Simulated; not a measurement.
## PBE against r2SCAN: Mg2Sn, pressure 1.8 GPa

The parent structure is Mg₂Sn (space group Fm-3m, No. 225; a = 6.816 Å).

(Cell as relaxed with PBE.)

Levels (PAW): PBE (420 eV, no spin-orbit coupling); r2SCAN (500 eV, scalar-relativistic without spin-orbit coupling).

Each level relaxes its own structure.

```csv
base,PBE,r2SCAN
volume per atom,26.39 Å³,25.76 Å³
lattice parameter a,12.881 bohr,12.778 bohr
band gap,zero,0.20 eV
```

Now apply this change: cell and atoms relaxed at a pressure of 1.8 GPa.

```
quantity                              PBE  r2SCAN
-----------------------------  ----------  ------
band gap                             zero     [?]
shortest interatomic distance  5.503 bohr     [?]
```

Q: Predict the r2SCAN column.

A: 
- band gap, r2SCAN: 0.26 eV
- shortest interatomic distance, r2SCAN: 5.466 bohr

They disagree on the band gap; PBE's shortest interatomic distance lies 0.0364 bohr above r2SCAN's (0.7 %). Neither level is exact; r2SCAN is the comparison here, not a measurement.

Load acts through the strain it causes; cell and atoms are relaxed under it. Stability against distortions was not tested.
